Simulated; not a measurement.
Start from Mg2Si (space group Fm-3m, No. 225; a = 6.3644 Å).

(Cell as relaxed with PBE.)

Levels (PAW, earlier PAW set): PBE (420 eV, no SOC); r2SCAN (500 eV, scalar-relativistic without spin-orbit coupling).

Each level relaxes its own structure.

```tsv
base	PBE	r2SCAN
volume per atom	21.48 Å³	21.23 Å³
lattice parameter a	6.364 Å	6.340 Å
band gap	0.22 eV	0.45 eV
```

One thing is altered: the cell is scaled by 0.9926 in all directions; the atoms relax in the strained cell.

```csv
quantity,PBE,r2SCAN
pressure,1.25 GPa,?
shift of the gap caused by the change,-0.03 eV,?
"valley order (the lowest conduction-band minima on the path, energy above the VBM, named in the base's zone)",X along ⟨100⟩ 0.19 eV; L along ⟨111⟩ 1.33 eV,?
```

Q: What does r2SCAN give?

A: 
- pressure, r2SCAN: 1.36 GPa
- shift of the gap caused by the change, r2SCAN: -0.02 eV
- valley order (the lowest conduction-band minima on the path, energy above the VBM, named in the base's zone), r2SCAN: X along ⟨100⟩ 0.42 eV; L along ⟨111⟩ 1.85 eV

PBE's pressure lies 0.104 GPa below r2SCAN's; both order the valleys alike. Neither level is exact; r2SCAN is the comparison here, not a measurement.

Stability against distortions was not tested. The zero or small gap of Mg2Si can change with the level of theory.
